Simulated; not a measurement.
CsCl-type TiCo, treated with revPBE (plane waves, PAW).

Settings: plane-wave cutoff 520 eV, 22×22×22 k mesh, Fermi–Dirac smearing 0.03 eV (set by the program), no spin polarisation, scalar-relativistic PAW data made under PBE.

Computed at the level's own relaxed cell.

```
CELL_PARAMETERS angstrom
      2.98974     0.00000     0.00000
      0.00000     2.98974     0.00000
      0.00000     0.00000     2.98974
ATOMIC_POSITIONS crystal
  Ti 0.00000 0.00000 0.00000
  Co 0.50000 0.50000 0.50000
```

Give the elastic tensor (Voigt notation, GPa, ions relaxed, in the Cartesian axes of the cell as printed).


```
  205.3   152.0   152.0     0.0     0.0     0.0
  152.0   205.3   152.0     0.0     0.0     0.0
  152.0   152.0   205.3     0.0     0.0     0.0
    0.0     0.0     0.0    57.3     0.0     0.0
    0.0     0.0     0.0     0.0    57.3     0.0
    0.0     0.0     0.0     0.0     0.0    57.3
```

Static lattice: no zero-point or thermal effects.
